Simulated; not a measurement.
```
CELL_PARAMETERS angstrom
      4.23930     0.00000     0.00000
      0.00000     5.99490     0.00000
      0.00000     0.00000    39.63647
ATOMIC_POSITIONS crystal
  Be 0.00000 0.99753 0.99703
  Te 0.50000 0.23294 0.99951
  Be 0.50000 0.49205 0.04787
  Te 0.00000 0.73645 0.04650
  Be 0.00000 0.99250 0.09635
  Te 0.50000 0.23762 0.09714
  Be 0.50000 0.49252 0.14642
  Te 0.00000 0.73789 0.14602
  Be 0.00000 0.99298 0.19561
  Te 0.50000 0.23813 0.19585
  Be 0.50000 0.49311 0.24527
  Te 0.00000 0.73839 0.24516
  Be 0.00000 0.99338 0.29468
  Te 0.50000 0.23858 0.29475
  Be 0.50000 0.49346 0.34422
  Te 0.00000 0.73870 0.34420
  Be 0.00000 0.99353 0.39370
  Te 0.50000 0.23876 0.39370
  Be 0.50000 0.49346 0.44319
  Te 0.00000 0.73870 0.44321
  Be 0.00000 0.99338 0.49273
  Te 0.50000 0.23858 0.49266
  Be 0.50000 0.49311 0.54214
  Te 0.00000 0.73839 0.54225
  Be 0.00000 0.99298 0.59180
  Te 0.50000 0.23813 0.59156
  Be 0.50000 0.49252 0.64098
  Te 0.00000 0.73789 0.64139
  Be 0.00000 0.99250 0.69106
  Te 0.50000 0.23762 0.69027
  Be 0.50000 0.49205 0.73954
  Te 0.00000 0.73645 0.74091
  Be 0.00000 0.99753 0.79038
  Te 0.50000 0.23294 0.78790
  Mg 0.50000 0.55063 0.83998
  Se 0.00000 0.80542 0.83922
  Mg 0.00000 0.05684 0.89370
  Se 0.50000 0.30627 0.89370
  Mg 0.50000 0.55063 0.94743
  Se 0.00000 0.80542 0.94819
```

These are PBE (plane waves to 420 eV, PAW) values and carry that method's errors. Scalar-relativistic, without spin–orbit coupling; with elements this heavy it can move edges by tenths of an eV. Its k-point mesh 6×4×1, Fermi–Dirac width 0.01 eV.

Question: This cell holds two materials in layers. Name them, and give its gap.

Answer: A (110) superlattice of 17 layers of BeTe and 3 of MgSe (both in the zinc blende type), in-plane lattice that of MgSe; the cell holds Be17Te17Mg3Se3 (MgSe held in this type, which need not be the stable form).
```
Property                                                                                Result
-----------------------------------------------------------------------  ---------------------
strain of bulk BeTe held on this lattice, in plane and along the normal  +5.85 %, then -2.02 %
PBE gap of the superlattice over the mesh and listed points off it                     1.93 eV
```
